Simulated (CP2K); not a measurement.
Worked example: relaxation of the atoms of rock-salt SrO (Fm-3m, lowered to I4mm at the start by displacing one atom; 2 atoms in the cell, lattice held fixed) in CP2K.

Computed with PBEsol, GPW, DZVP-MOLOPT-SR-GTH basis, GTH-PBE potentials (GTH_POTENTIALS) (CP2K 2026.2).

The change in words: one atom moved by 0.15 angstrom; EPS_SCF: 1e-06 → 1e-07; EXTRAPOLATION: default → USE_GUESS; MAX_FORCE: default → 0.001; RMS_FORCE: default → 0.0006. Reference geometry:
```
CELL_PARAMETERS angstrom
      3.63043     0.00000     0.00000
      1.81521     3.14404     0.00000
      1.81521     1.04801     2.96423
ATOMIC_POSITIONS crystal
  Sr 0.00000 0.00000 0.00000
  O  0.50000 0.50000 0.50000
```

Reference input (self-consistent single point, DFT PBEsol, GPW, DZVP-MOLOPT-SR-GTH basis, GTH-PBE potentials (GTH_POTENTIALS)): CUTOFF = 500 Ry; REL_CUTOFF = 50 Ry; SMEAR/METHOD = FERMI_DIRAC; ELECTRONIC_TEMPERATURE = 580.23 K; KPOINTS/SCHEME = MONKHORST-PACK 4 4 4; GAMMA_CENTERED = T; XC_FUNCTIONAL = PBE:PBESOL; Sr/BASIS_SET = DZVP-MOLOPT-SR-GTH; Sr/POTENTIAL = GTH-PBE-q10; O/BASIS_SET = DZVP-MOLOPT-SR-GTH; O/POTENTIAL = GTH-PBE-q6; METHOD = GPW. This run's input differs from it in these lines:

```diff
@@ -2,3 +2,3 @@
   PROJECT sro
-  RUN_TYPE ENERGY_FORCE
+  RUN_TYPE GEO_OPT
   PRINT_LEVEL LOW
@@ -14,2 +14,3 @@
       EPS_DEFAULT 1E-10
+      EXTRAPOLATION USE_GUESS
     &END QS
@@ -22,3 +23,3 @@
       SCF_GUESS ATOMIC
-      EPS_SCF 1E-6
+      EPS_SCF 1E-7
       MAX_SCF 100
@@ -73,3 +74,3 @@
     &COORD
-      Sr       0.00000000     0.00000000     0.00000000
+      Sr       0.10606658     0.06123758    -0.08660300
       O        3.63042800     2.09602850     1.48211600
@@ -92,2 +93,18 @@
 &END FORCE_EVAL
+&MOTION
+  &GEO_OPT
+    OPTIMIZER BFGS
+    MAX_ITER 60
+    MAX_FORCE 1E-3
+    RMS_FORCE 6E-4
+  &END GEO_OPT
+  &PRINT
+    &CELL ON
+    &END CELL
+    &RESTART OFF
+    &END RESTART
+    &RESTART_HISTORY OFF
+    &END RESTART_HISTORY
+  &END PRINT
+&END MOTION
```

Output (repeated stretches shortened):

```
 SCF WAVEFUNCTION OPTIMIZATION

  Step     Update method      Time    Convergence         Total energy    Change
     1 NoMix/Diag. 0.30E+00      -     2.30020192       -47.0125924366 -4.70E+01
     2 Broy./Diag. 0.30E+00      -     0.23326070       -45.2408973266  1.77E+00
     3 Broy./Diag. 0.30E+00      -     0.12217925       -46.5291403059 -1.29E+00
     4 Broy./Diag. 0.30E+00      -     0.03518429       -46.7921002589 -2.63E-01
     5 Broy./Diag. 0.30E+00      -     0.03722463       -46.5899409519  2.02E-01
     6 Broy./Diag. 0.30E+00      -     0.00683554       -46.7801908026 -1.90E-01
   [... 4 lines left out ...]
    11 Broy./Diag. 0.30E+00      -     0.00000472       -46.7695746899  1.10E-04
    12 Broy./Diag. 0.30E+00      -     0.00000745       -46.7695648978  9.79E-06
    13 Broy./Diag. 0.30E+00      -     0.00000056       -46.7695531921  1.17E-05
    14 Broy./Diag. 0.30E+00      -     0.00000006       -46.7695525539  6.38E-07
  *** SCF run converged in    14 steps ***

  Overlap energy of the core charge distribution:               0.00000000000000
  Self energy of the core charge distribution:               -100.29595536522349
  Core Hamiltonian energy:                                     24.72828029678685
  Hartree energy:                                              36.66456684146755
  Exchange-correlation energy:                                 -7.86644432691693
  Electronic entropic energy:                                  -0.00000000000000
  Fermi energy:                                                 0.28152671949474

  Total energy:                                               -46.76955255388602
  Total energy (extrapolated to T->0):                        -46.76955255388602

   [... lines left out ...]
  Fermi energy:                                                 0.28126242445336
  Total energy:                                               -46.77030193100876
  Fermi energy:                                                 0.28118445506886
  Total energy:                                               -46.77054797874545
 ***                    GEOMETRY OPTIMIZATION COMPLETED                      ***
   [... lines left out ...]
  Electronic entropic energy:                                  -0.00000000000000
  Fermi energy:                                                 0.28118445506886

  Total energy:                                               -46.77054797874545
  Total energy (extrapolated to T->0):                        -46.77054797874545

 ENERGY| Total FORCE_EVAL ( QS ) energy [hartree]            -46.770547978745448
```

The run converged. 

Summary of the result:
* **Free energy E − TS**: -1272.6914 eV
* **Top of the valence band (on the code's own zero)**: 6.23 eV
* **Gap on the k-point mesh**: 3.31 eV
* **Pressure**: 0.93 GPa
* **Largest force (vector length)**: 0.010 eV/Å
* **Relaxation steps**: 10

The starting cell has typed, rounded lattice constants, without a prior relaxation at this level. Its lattice was rescaled by up to half a per cent. For this run, on top of that: one atom moved by 0.15 angstrom. Values carry the incompleteness of an atom-centred basis. The potentials were made for another functional than the one used.

Cost on one core of a shared machine: roughly 3 min.
